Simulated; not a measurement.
**Rb under a change: tensor shear ε_xy = +1.71 %**

The parent structure is Rb in the bcc (W type) structure (space group Im-3m, No. 229; a = 5.675 Å; relaxed with 0.1 eV smearing). Axes: x, y, z lie along the cube axes.

Now apply this change: a pure shear with ε_xy = ε_yx = 0.0171; the atoms relax in the strained cell.

Computed with plane-wave PAW DFT at the PBE level (unnamed code 420 eV), spin-orbit coupling left out. k-mesh 16×16×16 (Γ-centred); smearing 0.1 eV (Fermi–Dirac).

The volume per atom decreases by 0.03 Å³ (91.39 Å³ → 91.36 Å³) and the space group becomes Fmmm (No. 69) (base: Im-3m (No. 229)). The energy goes up by 0.7 meV/atom and the pressure (mean of the normal stresses, compression positive) remains 0.0 GPa. The band gap remains zero and the stress (xx, yy, zz, yz, xz, xy; compression positive) is (0.0, 0.0, 0.0, 0.0, 0.0, -0.1) GPa.

Final structure:

```yaml
crystal:
  lattice:
    - [-2.78906, 2.78906, 2.83758]
    - [2.78906, -2.78906, 2.83758]
    - [2.88610, 2.88610, -2.83758]
  atoms:
    - { symbol: Rb, position: [0.00000, 0.00000, 0.00000] }
```

Cost of the whole job for the changed cell (relaxation, final SCF and bands): very roughly 40 core-seconds.

No phonon test of stability was made. The final runs are not spin-polarised.
